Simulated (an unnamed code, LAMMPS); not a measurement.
**Σ99 (771) [1-10] symmetric tilt, annealed from start 2, in Si (diamond structure)**

Cell 38.48 × 15.47 × 25.96 Å, Si752, 752 atoms. Prepared with modified Tersoff potential of Kumagai et al. (Si.tersoff.mod) (LAMMPS): 40 ps at 1250 K, cooling over 40 ps and minimisation with the cell free along the normal, at the potential's lattice parameter; then scaled to the PBE one. 

The numbers are results of PBE, support functions at accuracy medium on the grid of 420 eV (PAW; the unnamed code), not measurements.

Basis: localised support functions (accuracy medium) on a full density matrix. k-points: zone centre alone; occupations: Fermi-Dirac, 0.020 eV; spin polarisation not allowed. Spin-orbit coupling is left out.

The relaxation was stopped after a set number of steps, with force components up to 0.264 eV/Å left.

The energy over the perfect crystal(s), per atom is 75 meV/atom and the boundary energy (mean of two; the reference samples k-space alike but not identically) is 0.75 J/m². The Kohn-Sham gap of the cell on its k-mesh is 0.14 eV, the weight of the highest filled level on the atoms near the boundaries comes out as 0.73 and the weight of the lowest empty level on the atoms near the boundaries comes out as 0.71. The coordination (neighbours within 2.811 Å) is 0.3 % 3-fold, 98.1 % 4-fold, 1.6 % 5-fold and the Si-Si bonds, mean ± spread comes out as 2.376 ± 0.048 Å. The bond angles, mean ± spread is 109.2° ± 7.6°. The pressure is 0.11 GPa and the cost of the final run is roughly 80 core-minutes, 14 SCF iterations, 16 GiB.
